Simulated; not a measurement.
**bcc Mo (0 0 1) on polar orthorhombic HfO2 (1 0 0), one O vacancy in the substrate at each interface (film strained to the substrate, started from cuts of the bulks and a machine-learned relaxation; slabs Hf20O42 and Mo30, which can lie off the formulas)**

A periodic stack without vacuum, bcc Mo (0 0 1) on polar orthorhombic HfO2 (1 0 0), one O vacancy in the substrate at each interface (film strained to the substrate, started from cuts of the bulks and a machine-learned relaxation; slabs Hf20O42 and Mo30, which can lie off the formulas): substrate slab Hf20O42, film Mo30, surface cells [[-1, 1], [-1, -1]] and [[-2, 1], [-1, -2]], film strained by +1.4 and +2.1 %, outermost planes O/O and Mo/Mo as cut, which need not be the usual terminations and can put a slab off its formula.

The start was prepared with a machine-learned potential, and the result is one local minimum, with the in-plane cell held and forces under 0.04 eV/Å; the film can end far from its bulk form.

The numbers are results of PBE (plane waves to 420 eV, PAW), not measurements. No spin–orbit coupling; the runs are not spin-polarised; PBE gaps are too small against experiment. Its k-point mesh 4×4×1, Fermi–Dirac width 0.05 eV.

| Quantity | Result |
|---|---|
| interface area | 51.7 Å² |
| period | 24.18 Å |
| heights between the nearest atoms of the two slabs at the two interfaces | 1.57 and 1.47 Å |
| Hf–Mo contacts across the interfaces within 1.22 times the sum of covalent radii | 23, mean 3.53 Å |
| Mo–O contacts across the interfaces within 1.22 times the sum of covalent radii | 13, mean 2.15 Å |

```yaml
crystal:
  lattice:
    - [7.19032, 0.00091, 0.13195]
    - [-0.04511, 7.19113, -0.06614]
    - [2.86890, -3.22583, 24.26523]
  atoms:
    - { symbol: Hf, position: [0.22065, 0.99708, 0.09065] }
    - { symbol: Hf, position: [0.81076, 0.53349, 0.08336] }
    - { symbol: Hf, position: [0.44633, 0.80293, 0.18541] }
    - { symbol: Hf, position: [0.94632, 0.30886, 0.18340] }
    - { symbol: Hf, position: [0.70860, 0.00057, 0.07851] }
    - { symbol: Hf, position: [0.33383, 0.47517, 0.07531] }
    - { symbol: Hf, position: [0.43365, 0.30482, 0.20091] }
    - { symbol: Hf, position: [0.91501, 0.80855, 0.20417] }
    - { symbol: O, position: [0.02751, 0.02163, 0.16393] }
    - { symbol: O, position: [0.49967, 0.51568, 0.15173] }
    - { symbol: O, position: [0.31292, 0.74630, 0.10834] }
    - { symbol: O, position: [0.79989, 0.26049, 0.10969] }
    - { symbol: O, position: [0.69395, 0.24644, 0.22517] }
    - { symbol: O, position: [0.18830, 0.76191, 0.22637] }
    - { symbol: O, position: [0.60519, 0.41059, 0.03503] }
    - { symbol: O, position: [0.00124, 0.95042, 0.05007] }
    - { symbol: O, position: [0.46724, 0.03969, 0.04146] }
    - { symbol: O, position: [0.07937, 0.49381, 0.04536] }
    - { symbol: O, position: [0.73643, 0.73464, 0.02866] }
    - { symbol: O, position: [0.21712, 0.28087, 0.12034] }
    - { symbol: O, position: [0.73315, 0.80232, 0.13398] }
    - { symbol: O, position: [0.46579, 0.04791, 0.14886] }
    - { symbol: O, position: [0.95513, 0.55849, 0.15294] }
    - { symbol: Hf, position: [0.13748, 0.09644, 0.31485] }
    - { symbol: Hf, position: [0.63837, 0.62592, 0.31346] }
    - { symbol: Hf, position: [0.35328, 0.91407, 0.41248] }
    - { symbol: Hf, position: [0.86523, 0.41340, 0.40606] }
    - { symbol: Hf, position: [0.62455, 0.10431, 0.30013] }
    - { symbol: Hf, position: [0.13251, 0.59264, 0.29542] }
    - { symbol: Hf, position: [0.36522, 0.40681, 0.42649] }
    - { symbol: Hf, position: [0.83624, 0.89727, 0.42610] }
    - { symbol: O, position: [0.93386, 0.11870, 0.38863] }
    - { symbol: O, position: [0.42816, 0.62880, 0.38636] }
    - { symbol: O, position: [0.20624, 0.84410, 0.34012] }
    - { symbol: O, position: [0.68477, 0.36066, 0.33949] }
    - { symbol: O, position: [0.61740, 0.32698, 0.44911] }
    - { symbol: O, position: [0.09539, 0.86995, 0.45786] }
    - { symbol: O, position: [0.42503, 0.52265, 0.27127] }
    - { symbol: O, position: [0.91061, 0.02344, 0.27626] }
    - { symbol: O, position: [0.38580, 0.09205, 0.26035] }
    - { symbol: O, position: [0.88559, 0.58244, 0.25947] }
    - { symbol: O, position: [0.15672, 0.33967, 0.23183] }
    - { symbol: O, position: [0.63504, 0.82008, 0.24368] }
    - { symbol: O, position: [0.10959, 0.37855, 0.34198] }
    - { symbol: O, position: [0.62565, 0.90203, 0.35469] }
    - { symbol: O, position: [0.36526, 0.15341, 0.37214] }
    - { symbol: O, position: [0.88118, 0.65999, 0.36698] }
    - { symbol: Hf, position: [0.06683, 0.12540, 0.53551] }
    - { symbol: Hf, position: [0.56201, 0.73517, 0.53572] }
    - { symbol: Hf, position: [0.55639, 0.20924, 0.52306] }
    - { symbol: Hf, position: [0.04673, 0.64128, 0.52111] }
    - { symbol: O, position: [0.14746, 0.89108, 0.56334] }
    - { symbol: O, position: [0.53852, 0.47162, 0.56572] }
    - { symbol: O, position: [0.34307, 0.60839, 0.49774] }
    - { symbol: O, position: [0.82435, 0.10840, 0.50429] }
    - { symbol: O, position: [0.30774, 0.17487, 0.48637] }
    - { symbol: O, position: [0.79838, 0.64942, 0.47387] }
    - { symbol: O, position: [0.08316, 0.42909, 0.45204] }
    - { symbol: O, position: [0.56109, 0.91276, 0.46595] }
    - { symbol: O, position: [0.04132, 0.41006, 0.56445] }
    - { symbol: O, position: [0.49781, 0.01188, 0.57720] }
    - { symbol: O, position: [0.80828, 0.75219, 0.57288] }
    - { symbol: Mo, position: [0.69101, 0.49056, 0.70904] }
    - { symbol: Mo, position: [0.89261, 0.09875, 0.70643] }
    - { symbol: Mo, position: [0.28757, 0.29451, 0.70690] }
    - { symbol: Mo, position: [0.49347, 0.88576, 0.70892] }
    - { symbol: Mo, position: [0.09613, 0.69551, 0.70665] }
    - { symbol: Mo, position: [0.59051, 0.14206, 0.65151] }
    - { symbol: Mo, position: [0.81573, 0.77699, 0.65342] }
    - { symbol: Mo, position: [0.22124, 0.95962, 0.64196] }
    - { symbol: Mo, position: [0.43458, 0.54633, 0.64841] }
    - { symbol: Mo, position: [0.01339, 0.38358, 0.64822] }
    - { symbol: Mo, position: [0.63216, 0.55492, 0.83885] }
    - { symbol: Mo, position: [0.83447, 0.15574, 0.83656] }
    - { symbol: Mo, position: [0.23194, 0.35315, 0.83615] }
    - { symbol: Mo, position: [0.43121, 0.95350, 0.83675] }
    - { symbol: Mo, position: [0.03429, 0.75690, 0.83826] }
    - { symbol: Mo, position: [0.56016, 0.22515, 0.77592] }
    - { symbol: Mo, position: [0.76279, 0.82543, 0.77720] }
    - { symbol: Mo, position: [0.15890, 0.02433, 0.77437] }
    - { symbol: Mo, position: [0.35970, 0.62483, 0.77682] }
    - { symbol: Mo, position: [0.96175, 0.42827, 0.77597] }
    - { symbol: Mo, position: [0.58615, 0.60225, 0.96730] }
    - { symbol: Mo, position: [0.75843, 0.23375, 0.96284] }
    - { symbol: Mo, position: [0.17407, 0.41553, 0.96281] }
    - { symbol: Mo, position: [0.39553, 0.00817, 0.96219] }
    - { symbol: Mo, position: [0.97090, 0.83450, 0.96778] }
    - { symbol: Mo, position: [0.49655, 0.28117, 0.90355] }
    - { symbol: Mo, position: [0.70479, 0.89278, 0.90491] }
    - { symbol: Mo, position: [0.09914, 0.08951, 0.90568] }
    - { symbol: Mo, position: [0.30407, 0.68777, 0.90712] }
    - { symbol: Mo, position: [0.90395, 0.48623, 0.90425] }
```
